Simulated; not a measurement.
The parent structure is KCl in the rock salt structure (space group Fm-3m, No. 225; a = 6.381 Å). Axes: x, y, z lie along the cube axes.

Level of theory: PBE, no spin-orbit coupling.

For the base:

The valence-band top at Γ is 0.00, 0.00, 0.00 eV and the electron mass comes out as 0.45 mₑ (at Γ). The band gap comes out as 5.05 eV.

One thing is altered: biaxial strain +2.00 %, plane normal [001], relaxed out of plane (Cartesian); in-plane vectors clamped, the third vector and the atoms free.

Question: What does the calculation give for the valence-band top at Γ after the change?

Answer: The valence-band top at Γ (three highest levels, from the VBM) goes from 0.00, 0.00, 0.00 eV to 0.00, -0.01, -0.01 eV.

Question: What happens to the out-of-plane strain?

Answer: The out-of-plane strain amounts to -0.68 %.

Question: Predict the new energy relative to the base.

Answer: The energy rises by 3.0 meV/atom.

Question: How does this affect the electron mass?

Answer: The electron mass changes from 0.45 mₑ (at Γ) to 0.47 mₑ out of plane, 0.45 mₑ in plane (at Γ).

Question: What happens to the band gap?

Answer: The band gap decreases by 0.114 eV, from 5.05 eV to 4.93 eV.

Masses are band curvatures over ±0.01 Å⁻¹ around the edge. No phonon test of stability was made.
